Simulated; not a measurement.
## 1T (CdI2-type) MgBr₂: lattice parameter c by level of theory

No measured value is used here.

Problem. Put these levels in order of the lattice parameter c that they give for 1T (CdI2-type) MgBr₂, smallest first: PBE, PBEsol, r²SCAN+rVV10.

Solution. r²SCAN+rVV10 (6.261 Å), PBEsol (6.609 Å), PBE (7.250 Å)

PBEsol, PBE: the cell comes from a level without a dispersion term, which matters for the spacing of layers, chains or molecules. The program's density-functional and Hartree–Fock values are scalar-relativistic unless marked +SOC, with PAW data made under PBE.
